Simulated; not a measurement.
Start of a relaxation of wurtzite CdSe, (0001) cell, strained to MgSe (held in plane at the lattice of MgSe):

```
CELL_PARAMETERS angstrom
      4.25704     0.00000     0.00000
     -2.12852     3.68671     0.00000
      0.00000     0.00000     7.34711
ATOMIC_POSITIONS crystal
  Cd 0.33333 0.66667 0.00000
  Se 0.33333 0.66667 0.37600
  Cd 0.66667 0.33333 0.50000
  Se 0.66667 0.33333 0.87600
```

Level of theory: PBE (plane waves to 420 eV, PAW). Spin–orbit coupling is left out. Its k-point mesh 9×9×4, Fermi–Dirac width 0.01 eV.

Held fixed: cell quantities a, b, angles; free forces relaxed under 0.01 eV/Å.

Problem. What does it relax into, and how much energy is released?

Solution. The energy falls by 0.030 eV, and the end has space group P6_3mc, which the start had and the run cannot lower.

```
CELL_PARAMETERS angstrom
      4.25704     0.00000     0.00000
     -2.12852     3.68671     0.00000
      0.00000     0.00000     7.32596
ATOMIC_POSITIONS crystal
  Cd 0.33333 0.66667 0.00565
  Se 0.33333 0.66667 0.37035
  Cd 0.66667 0.33333 0.50565
  Se 0.66667 0.33333 0.87035
```
